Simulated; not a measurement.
Data:

```
CELL_PARAMETERS angstrom
      0.00000     2.51183     2.51183
      2.51183     0.00000     2.51183
      2.51183     2.51183     0.00000
ATOMIC_POSITIONS crystal
  O  0.00000 0.00000 0.00000
  Eu 0.50000 0.50000 0.50000
```

Spin-polarised, with starting moments of sign O0 Eu+.

Calculations: plane-wave PAW DFT at the r2SCAN level (unnamed code 500 eV), no SOC. Γ-centred 16×16×16 mesh, Fermi–Dirac width 0.05 eV.

Task: Predict the largest site moment.

Result: 6.64 μB.

Task: What is the computed band gap?

Result: Zero.

The magnetic state is the one reached from the starting moments; the real material's order can differ, and small cells can't hold many antiferromagnetic ones. The state of the 4f shell was not checked for lower solutions. Load acts through the strain it causes; cell and atoms are relaxed under it. No phonon test of stability was made. No Hubbard U is applied, and correlation can decide whether such a compound is a metal. The cell was made from EuO in the rock salt structure (space group Fm-3m, No. 225; ferromagnetic) by this change: pressure 1.5 GPa.
